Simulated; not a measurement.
## How far PBE and r2SCAN part for Ga2O3, Sb on a Ga site

Consider a 20-atom supercell of Ga2O3 in the corundum structure (space group R-3c, No. 167; a = 5.058 Å, c = 13.623 Å (hexagonal axes)) at its relaxed geometry.

(Cell as relaxed with PBE.)

Levels (PAW): PBE (420 eV, without spin-orbit coupling); r2SCAN (500 eV, no spin-orbit coupling).

Each level relaxes its own structure.

One thing is altered: a neutral Sb on a Ga site, atoms relaxed at fixed cell, starting from a slightly rattled geometry.

```json
[
 {"quantity": "shift of the gap caused by the change", "PBE": "-1.01 eV", "r2SCAN": "?"},
 {"quantity": "gap of the supercell", "PBE": "1.41 eV", "r2SCAN": "?"},
 {"quantity": "pressure", "PBE": "12.9 GPa", "r2SCAN": "?"},
 {"quantity": "largest displacement of a host atom from its site in the perfect cell", "PBE": "0.37 Å", "r2SCAN": "?"},
 {"quantity": "total moment of the cell", "PBE": "0.0 μB", "r2SCAN": "?"}
]
```

What does r2SCAN give?


- shift of the gap caused by the change, r2SCAN: -1.58 eV
- gap of the supercell, r2SCAN: 1.98 eV
- pressure, r2SCAN: 14.8 GPa
- largest displacement of a host atom from its site in the perfect cell, r2SCAN: 0.40 Å
- total moment of the cell, r2SCAN: 0.0 μB

PBE's shift of the gap caused by the change lies 0.57 eV above r2SCAN's; PBE's gap of the supercell lies 0.577 eV below r2SCAN's; PBE's pressure lies 1.84 GPa below r2SCAN's; PBE's largest displacement of a host atom from its site in the perfect cell lies 0.03 Å below r2SCAN's; the two agree on the total moment of the cell. Neither level is exact; r2SCAN is the comparison here, not a measurement.

The magnetic state is the one reached from the starting moments; the real material's order can differ, and small cells can't hold many antiferromagnetic ones. In so small a cell the defect repeats every few ångströms: this is an ordered compound, not a dilute defect. Spin-orbit coupling, missing from the scalar runs, can matter with Sb. Seeded moments were not kept for Sb on a Ga site.
